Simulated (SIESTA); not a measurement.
## A short convergence ladder for Ru (P6_3/mmc, 2 atoms in the cell)

```yaml
crystal:
  lattice:
    - [1.35093, -2.33989, 0.00000]
    - [1.35093, 2.33989, 0.00000]
    - [0.00000, 0.00000, 4.26716]
  atoms:
    - { symbol: Ru, position: [0.33333, 0.66667, 0.25000] }
    - { symbol: Ru, position: [0.66667, 0.33333, 0.75000] }
```

Base method: GGA PBE, numerical atomic orbitals DZP, PseudoDojo PBE standard norm-conserving potentials (rewritten from UPF to PSML) (SIESTA).

Base settings: XC.functional = GGA; XC.authors = PBE; potentials = PseudoDojo PBE standard; PAO.BasisSize = DZP; PAO.EnergyShift = 0.01 Ry; MeshCutoff = 300 Ry; kgrid.MonkhorstPack = 6 6 4; OccupationFunction = FD; ElectronicTemperature = 0.1 eV; MaxSCFIterations = 150.

Core times come from one kind of shared machine, to one figure; runs under 30 s give none.

**The force threshold of a relaxation**

On Ru (P-3m1, 2 atoms in the cell): one atom moved by 0.15 angstrom.

In this ladder: MD.TypeOfRun = Broyden; MD.Steps = 40.

The mesh stays at the base's, so the ladder's end is converged at best in this setting alone.

Only quantities that move along the ladder and can be compared are tabulated.

```csv
MD.MaxForceTol,free energy less the last step's (meV/atom),largest force left (eV/Å),relaxation steps,core time / last (rough)
0.2 eV/Ang,0.24,0.1164,3,0.3
0.1 eV/Ang,0.01,0.0134,4,0.2
0.05 eV/Ang,0.01,0.0134,4,0.4
0.03 eV/Ang,0.01,0.0134,4,0.2
0.02 eV/Ang,0.01,0.0134,4,0.2
0.01 eV/Ang,0.01,0.0078,5,0.3
0.005 eV/Ang,0.00,0.0032,9,0.5
0.002 eV/Ang,0.00,0.0018,12,0.4
0.001 eV/Ang,0.00,0.0010,15,1
```

Coarsest MD.MaxForceTol that holds the free energy within 0.1 meV/atom of the last step, with all finer ones: 0.1 eV/Ang, at about 0.2 of the last step's time; the step before is off by 0.24 meV/atom.

Coarsest MD.MaxForceTol that holds the largest force left within 0.01 eV/Å of the last step, with all finer ones: 0.01 eV/Ang, at about 0.3 of the last step's time; the step before is off by 0.012 eV/Å.

On the base run: the starting cell has typed, rounded lattice constants, without a prior relaxation at this level. Its lattice was rescaled by up to half a per cent. Spin polarisation is off. Values carry the incompleteness of an atom-centred basis. In the base run, with a pressure of about 9 GPa the cell is away from its equilibrium volume at this level. Without a gap this mesh is coarse (it stands for a supercell whose shortest vector is 16 Å).
